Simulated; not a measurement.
Start of a relaxation of (Al,Mg,Si)N alloy cell Al6MgN8Si (wurtzite start), prepared with a machine-learned potential:

```
CELL_PARAMETERS angstrom
      0.00318    -5.43684    -5.03189
      0.00012     5.43235    -5.02705
      6.27042     0.00048     5.02742
ATOMIC_POSITIONS crystal
  Al 0.67335 0.33258 0.50281
  Al 0.29349 0.46505 0.24945
  Al 0.79106 0.95620 0.24771
  Al 0.41443 0.08233 0.99470
  Al 0.54708 0.70940 0.75164
  Al 0.04452 0.21186 0.75100
  Mg 0.16549 0.83242 0.49887
  Al 0.91363 0.58670 0.00222
  Mg 0.20816 0.04019 0.24868
  Al 0.83441 0.17234 0.00622
  Al 0.32780 0.66330 0.99191
  Al 0.95564 0.78639 0.74852
  Al 0.07918 0.41377 0.49493
  Si 0.59007 0.91712 0.50887
  Si 0.70563 0.53775 0.25364
  Al 0.45839 0.29202 0.75244
  N  0.50700 0.13622 0.52008
  N  0.09882 0.29017 0.24946
  N  0.60243 0.76158 0.26217
  N  0.22804 0.88199 0.97854
  N  0.35298 0.51779 0.74521
  N  0.84389 0.01537 0.74252
  N  0.94374 0.62321 0.48518
  N  0.72076 0.40324 0.01664
  N  0.52503 0.35812 0.25077
  N  0.14105 0.47900 0.99885
  N  0.64285 0.97872 0.99875
  N  0.27425 0.12163 0.76543
  N  0.42333 0.73254 0.50328
  N  0.89357 0.22393 0.49831
  N  0.99399 0.84095 0.23338
  N  0.76594 0.59611 0.74784
```

Level of theory: PBE (plane waves to 420 eV, PAW). No spin–orbit coupling. Its k-point mesh 4×4×4, Fermi–Dirac width 0.01 eV.

Held fixed: nothing of the cell; free forces relaxed under 0.03 eV/Å.

What does it relax into, and how much energy is released?

The energy falls by 0.037 eV, and the end has space group P1.

```
CELL_PARAMETERS angstrom
      0.01929    -5.45230    -5.05219
     -0.00806     5.42421    -5.02184
      6.25725    -0.00175     5.03001
ATOMIC_POSITIONS crystal
  Al 0.67531 0.33321 0.50338
  Al 0.29307 0.46445 0.24848
  Al 0.79464 0.95731 0.24843
  Al 0.41436 0.08184 0.99323
  Al 0.54716 0.70981 0.75181
  Al 0.04399 0.21085 0.74994
  Mg 0.16572 0.83378 0.49845
  Al 0.91507 0.58814 0.00454
  Mg 0.20940 0.04134 0.24826
  Al 0.83425 0.17221 0.00669
  Al 0.32690 0.66363 0.99167
  Al 0.95519 0.78611 0.74917
  Al 0.07898 0.41386 0.49463
  Si 0.58987 0.91586 0.50796
  Si 0.70585 0.53872 0.25461
  Al 0.45760 0.29121 0.75152
  N  0.50555 0.13475 0.51750
  N  0.09971 0.28913 0.24975
  N  0.60315 0.76212 0.26260
  N  0.22741 0.88272 0.97838
  N  0.35162 0.51705 0.74340
  N  0.84241 0.01487 0.74259
  N  0.94486 0.62438 0.48608
  N  0.71969 0.40329 0.01644
  N  0.52425 0.35686 0.25025
  N  0.13889 0.47878 0.99796
  N  0.64267 0.97833 0.00059
  N  0.27257 0.12023 0.76398
  N  0.42195 0.73263 0.50349
  N  0.89439 0.22311 0.49819
  N  0.99751 0.84335 0.23562
  N  0.76599 0.59607 0.75041
```
